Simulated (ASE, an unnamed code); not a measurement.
CoSi2 (fluorite type), cell Co32Si64, started from the crystal [in the CHGNet run: it stayed crystalline; mean temperature 1454 K (target 1470 K); density 4.67 g/cm³, volume +6 % from the start crystal's], 1470 K. 6 frames were taken from MD with the machine-learned potential CHGNet 0.3.0 in ASE and computed both with PBE (unnamed code) and with the machine-learned potential CHGNet 0.3.0.

```yaml
plane_wave_cutoff: 420 eV
k-points: one point, (1/4, 1/4, 1/4)
Fermi-Dirac width: 0.127 eV
spin: not polarised; no spin-orbit coupling
```

The cell was prepared with CHGNet: settle: 800 steps of 2.0 fs, 1470 K, Langevin with a Berendsen-type barostat every 10 steps; hold: 300 steps, 1470 K, NVT (Langevin) at the mean cell. The single k-point off the zone centre breaks the cell's symmetry and adds a spurious shear stress. A crystal that survives a few picoseconds in a small periodic cell needn't be the stable phase at this temperature. Local magnetic moments are left out. On the run's last frame a denser k-mesh moved the forces by 0.030 eV/Å rms, the static pressure by 0.05 GPa and the free energy by 2 meV/atom, which is about how far such values are converged.

Problem. How well does the machine-learned potential reproduce the DFT forces, energies and pressure here?

Solution. 
The rms force component in DFT comes out as 1.38 eV/Å and the rms force difference, CHGNet less DFT comes out as 0.458 eV/Å. The relative force difference is 33 %. The slope of CHGNet against DFT forces is 0.71. The rms difference of relative energies is 2.6 meV/atom and the spread of DFT energies over the frames is 8.9 meV/atom. The static pressure, CHGNet less DFT comes out as -2.66 GPa and the force difference by element is Co 0.411, Si 0.480 eV/Å.
Forces are off by 33 % of their rms size. The potential was trained on another code's PBE and PBE+U relaxation paths of database crystals (MPtrj), so part of the difference is that of settings: a denser k-mesh moves the DFT forces of one frame by 0.030 eV/Å rms and its pressure by 0.05 GPa.
